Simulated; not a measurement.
Start of a relaxation of rock-salt TiC (1 1 0) on zinc-blende BN (1 1 0) (film strained to the substrate, started from cuts of the bulks and a machine-learned relaxation; slabs B36N36 and C12Ti12, which can lie off the formulas), prepared with a machine-learned potential:

```
CELL_PARAMETERS angstrom
      6.27840     0.00000     0.08022
      0.00000     4.43950    -0.05009
     -0.01594    -0.78719    25.76682
ATOMIC_POSITIONS crystal
  B  0.11600 0.86421 0.08872
  B  0.43930 0.54271 0.08814
  B  0.77311 0.20072 0.08907
  B  0.12962 0.37661 0.04659
  B  0.48465 0.07159 0.02306
  B  0.78968 0.72150 0.04761
  B  0.76589 0.22480 0.18872
  B  0.10101 0.89029 0.18824
  B  0.43260 0.55757 0.18796
  B  0.77107 0.71572 0.13998
  B  0.10629 0.37919 0.13956
  B  0.43513 0.04094 0.13655
  B  0.42568 0.58445 0.28775
  B  0.75888 0.25139 0.28801
  B  0.09249 0.91820 0.28780
  B  0.42903 0.07030 0.23774
  B  0.76273 0.73844 0.23843
  B  0.09633 0.40481 0.23823
  B  0.08506 0.94586 0.38718
  B  0.41870 0.61177 0.38728
  B  0.75126 0.27769 0.38759
  B  0.08867 0.43193 0.33763
  B  0.42209 0.09790 0.33754
  B  0.75519 0.76486 0.33777
  B  0.74079 0.30262 0.48868
  B  0.07892 0.97709 0.48568
  B  0.41421 0.64079 0.48607
  B  0.74716 0.79239 0.43739
  B  0.08089 0.45957 0.43711
  B  0.41590 0.12425 0.43716
  B  0.42551 0.69338 0.57937
  B  0.78629 0.42950 0.60782
  B  0.08295 0.03320 0.57849
  B  0.41734 0.15454 0.53630
  B  0.73930 0.83472 0.53686
  B  0.07275 0.48999 0.53713
  N  0.36242 0.36549 0.03717
  N  0.70064 0.01841 0.04226
  N  0.01933 0.66175 0.03857
  N  0.02790 0.19384 0.08874
  N  0.35372 0.86000 0.08888
  N  0.69000 0.53287 0.08950
  N  0.01948 0.71074 0.13893
  N  0.35445 0.37666 0.13860
  N  0.68807 0.04754 0.13971
  N  0.68326 0.55915 0.18905
  N  0.01689 0.22467 0.18873
  N  0.35004 0.89076 0.18844
  N  0.67936 0.07147 0.23854
  N  0.01283 0.73813 0.23827
  N  0.34617 0.40429 0.23814
  N  0.34233 0.91777 0.28778
  N  0.67563 0.58469 0.28805
  N  0.00903 0.25160 0.28792
  N  0.33868 0.43139 0.33744
  N  0.67191 0.09801 0.33751
  N  0.00525 0.76519 0.33743
  N  0.00185 0.27909 0.38706
  N  0.33488 0.94498 0.38704
  N  0.66830 0.61151 0.38716
  N  0.99803 0.79355 0.43652
  N  0.33189 0.45886 0.43679
  N  0.66493 0.12466 0.43631
  N  0.66185 0.63767 0.48649
  N  0.99680 0.30976 0.48628
  N  0.32599 0.97217 0.48632
  N  0.65185 0.14528 0.53433
  N  0.99136 0.82291 0.53618
  N  0.32814 0.48568 0.53748
  N  0.31322 0.98302 0.58742
  N  0.65809 0.69270 0.58862
  N  0.99179 0.33393 0.58466
  C  0.72989 0.39100 0.66543
  C  0.23288 0.44129 0.67412
  C  0.48007 0.93396 0.72437
  C  0.97538 0.93409 0.72389
  C  0.22281 0.45061 0.78544
  C  0.72442 0.45455 0.78539
  C  0.96859 0.96775 0.84226
  C  0.46971 0.97176 0.84194
  C  0.71066 0.48989 0.90352
  C  0.21732 0.48928 0.90282
  C  0.45096 0.98322 0.96391
  C  0.96281 0.02476 0.95208
  Ti 0.48081 0.43412 0.72463
  Ti 0.98079 0.43457 0.72465
  Ti 0.72726 0.90941 0.67209
  Ti 0.23457 0.93818 0.67245
  Ti 0.96883 0.46826 0.84186
  Ti 0.46999 0.46946 0.84173
  Ti 0.22353 0.95159 0.78562
  Ti 0.72520 0.95304 0.78574
  Ti 0.45519 0.49769 0.95551
  Ti 0.96283 0.52275 0.95441
  Ti 0.71234 0.98984 0.90310
  Ti 0.21731 0.98919 0.90314
```

Method: PBE (plane waves to 420 eV, PAW). Scalar-relativistic, without spin–orbit coupling; the runs are not spin-polarised. Its k-point mesh 4×6×1, Fermi–Dirac width 0.05 eV.

Held fixed: cell quantities a, b, gamma; free forces relaxed under 0.04 eV/Å.

**Question.** What does it relax into, and how much energy is released?

**Answer.** The energy falls by 3.972 eV, and the end has space group P1.

```
CELL_PARAMETERS angstrom
      6.27801     0.00040     0.10646
      0.00053     4.43896    -0.08563
      0.09674    -0.99781    25.37016
ATOMIC_POSITIONS crystal
  B  0.12477 0.85998 0.08447
  B  0.45662 0.54138 0.08572
  B  0.79108 0.19867 0.08430
  B  0.13941 0.33511 0.03648
  B  0.46802 0.03763 0.03253
  B  0.80431 0.71928 0.04429
  B  0.78075 0.23195 0.18657
  B  0.11514 0.89709 0.18639
  B  0.44706 0.56581 0.18672
  B  0.78620 0.71745 0.13703
  B  0.11960 0.37753 0.13606
  B  0.45090 0.05147 0.13529
  B  0.43906 0.59898 0.28781
  B  0.77241 0.26579 0.28780
  B  0.10596 0.93209 0.28767
  B  0.44334 0.08242 0.23706
  B  0.77686 0.74905 0.23731
  B  0.11011 0.41463 0.23716
  B  0.09745 0.96652 0.38876
  B  0.43065 0.63225 0.38894
  B  0.76383 0.30017 0.38906
  B  0.10151 0.44923 0.33832
  B  0.43498 0.11582 0.33837
  B  0.76815 0.78276 0.33832
  B  0.75425 0.33748 0.49081
  B  0.08983 0.00234 0.48907
  B  0.42312 0.66302 0.49003
  B  0.75911 0.81733 0.43939
  B  0.09276 0.48353 0.43952
  B  0.42712 0.14881 0.43969
  B  0.42641 0.68767 0.58960
  B  0.75398 0.39250 0.59354
  B  0.09221 0.06638 0.58188
  B  0.41957 0.18013 0.54158
  B  0.75165 0.86068 0.54041
  B  0.08581 0.51902 0.54179
  N  0.38311 0.36286 0.03841
  N  0.71241 0.01327 0.03408
  N  0.02902 0.64598 0.03249
  N  0.03981 0.18621 0.08530
  N  0.37126 0.86786 0.08383
  N  0.70515 0.53310 0.08579
  N  0.03580 0.71052 0.13554
  N  0.36859 0.38440 0.13657
  N  0.70169 0.04954 0.13595
  N  0.69777 0.56564 0.18681
  N  0.03083 0.22989 0.18654
  N  0.36427 0.89914 0.18631
  N  0.69332 0.08224 0.23720
  N  0.02689 0.74797 0.23704
  N  0.36001 0.41571 0.23732
  N  0.35582 0.93229 0.28773
  N  0.68918 0.59916 0.28778
  N  0.02241 0.26536 0.28773
  N  0.35149 0.44905 0.33839
  N  0.68484 0.11612 0.33841
  N  0.01829 0.78260 0.33825
  N  0.01386 0.29979 0.38890
  N  0.34739 0.96564 0.38902
  N  0.68060 0.63331 0.38880
  N  0.00983 0.81706 0.43927
  N  0.34284 0.48150 0.43956
  N  0.67623 0.15093 0.43979
  N  0.67219 0.66956 0.48955
  N  0.00517 0.33516 0.49014
  N  0.33919 0.99636 0.49055
  N  0.66594 0.18838 0.54225
  N  0.00018 0.85252 0.54029
  N  0.33479 0.50580 0.54080
  N  0.31480 0.00057 0.59367
  N  0.67025 0.71398 0.58774
  N  0.99874 0.36754 0.59201
  C  0.62782 0.34875 0.65346
  C  0.43076 0.49741 0.64735
  C  0.42772 0.90033 0.72474
  C  0.93304 0.88376 0.71591
  C  0.16633 0.40893 0.78155
  C  0.67697 0.40884 0.78346
  C  0.91078 0.92998 0.84464
  C  0.42163 0.92834 0.84308
  C  0.66589 0.44872 0.91043
  C  0.16279 0.46042 0.90137
  C  0.35270 0.95671 0.97225
  C  0.15363 0.10807 0.97860
  Ti 0.43393 0.38779 0.72857
  Ti 0.91530 0.38897 0.72726
  Ti 0.67174 0.87679 0.66811
  Ti 0.21023 0.81682 0.66630
  Ti 0.91662 0.43013 0.84334
  Ti 0.41363 0.42709 0.84186
  Ti 0.16987 0.90890 0.78232
  Ti 0.67185 0.90867 0.78479
  Ti 0.39676 0.47456 0.95832
  Ti 0.93683 0.41479 0.95964
  Ti 0.64922 0.94719 0.89957
  Ti 0.16900 0.94503 0.89719
```
